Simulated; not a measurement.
Start of a relaxation of fcc Pd (1 1 1) on zinc-blende InSb (1 1 1) (film strained to the substrate, started from cuts of the bulks and a machine-learned relaxation; slabs In4Sb4 and Pd12, which can lie off the formulas), prepared with a machine-learned potential:

```
CELL_PARAMETERS angstrom
      4.69342     0.00000    -0.02680
      2.34671     4.06463    -0.01639
     -0.92226    -0.69630    24.15100
ATOMIC_POSITIONS crystal
  In 0.24425 0.34819 0.04472
  In 0.50259 0.79248 0.20597
  In 0.83661 0.15985 0.36466
  In 0.35275 0.42483 0.52173
  Sb 0.58784 0.68212 0.08520
  Sb 0.84411 0.13023 0.24562
  Sb 0.17273 0.50182 0.40402
  Sb 0.68550 0.77067 0.57154
  Pd 0.33733 0.96616 0.66277
  Pd 0.66950 0.29190 0.62747
  Pd 0.02006 0.62468 0.66451
  Pd 0.03228 0.31451 0.75941
  Pd 0.37319 0.64377 0.75806
  Pd 0.69959 0.98606 0.75708
  Pd 0.71262 0.66001 0.85582
  Pd 0.04072 0.00150 0.85501
  Pd 0.38434 0.33167 0.85703
  Pd 0.38344 0.01349 0.94896
  Pd 0.71461 0.36675 0.97855
  Pd 0.04332 0.69519 0.94994
```

These are PBE (plane waves to 420 eV, PAW) values and carry that method's errors. Spin–orbit coupling is left out; the runs are not spin-polarised. Its k-point mesh 8×8×1, Fermi–Dirac width 0.05 eV.

Held fixed: cell quantities a, b, gamma; free forces relaxed under 0.04 eV/Å.

Q: What does it relax into, and how much energy is released?

A: The energy falls by 0.313 eV, and the end has space group P1.

```
CELL_PARAMETERS angstrom
      4.69129     0.00005    -0.14409
      2.34581     4.06465    -0.06577
     -1.52487    -0.64116    24.24437
ATOMIC_POSITIONS crystal
  In 0.13879 0.36784 0.04702
  In 0.55022 0.71666 0.20623
  In 0.95557 0.06569 0.36500
  In 0.26209 0.46903 0.52456
  Sb 0.48806 0.70664 0.08586
  Sb 0.89971 0.05589 0.24606
  Sb 0.30444 0.40564 0.40558
  Sb 0.62703 0.80267 0.57219
  Pd 0.30815 0.99182 0.66442
  Pd 0.63161 0.31985 0.63309
  Pd 0.98809 0.65286 0.66582
  Pd 0.00995 0.33484 0.75778
  Pd 0.35171 0.66629 0.75921
  Pd 0.68038 0.00682 0.75861
  Pd 0.72143 0.68305 0.85583
  Pd 0.05256 0.01764 0.85547
  Pd 0.38624 0.34963 0.85539
  Pd 0.43101 0.02725 0.95295
  Pd 0.75648 0.36423 0.95335
  Pd 0.09387 0.70157 0.95366
```
